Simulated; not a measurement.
System: CsCl-type ScRu. Method: PBE (PAW).

Run with plane-wave cutoff 500 eV, 18×18×18 k mesh, Fermi–Dirac smearing 0.1 eV, no spin polarisation, scalar-relativistic PAW data made under PBE.

Computed at the level's own relaxed cell.

Problem. Predict the volume per atom and lattice constant a.

Solution. 
* **volume per atom**: 16.57 Å³/atom
* **lattice constant a**: 3.212 Å

The run finds no gap.

Static lattice: no zero-point or thermal effects.

It cost about 28 core-seconds (a rough figure) of CPU time.
